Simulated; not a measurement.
## Response to strain in Li2Se

Start from Li$_{2}$Se in the anti-fluorite structure (space group Fm-3m, No. 225; a = 5.945 Å). Axes: x, y, z lie along the cube axes.

Strains are applied to the cell and any free atomic positions relax.

The values are results of PBEsol (PAW; 420 eV plane waves; no spin-orbit coupling), not measurements.

Notes on the quantities. energy relative to the base: free energy F.

```csv
uniaxial strain ε_zz (%),energy relative to the base (meV/atom)
0,0.0
0.5,?
1,0.4
1.5,0.8
2,1.5
2.5,2.3
3,3.3
```

Fit ΔE = Aε² + Bε³ (ε in %) to the rows shown and predict the withheld row.

Least squares on the printed values gives A = 0.377 and B = -0.0034 meV/atom (largest residual 0.0 meV/atom); this predicts 0.1 meV/atom, and the run gives 0.1 meV/atom, in agreement.

Whether these cells are dynamically stable was not tested.
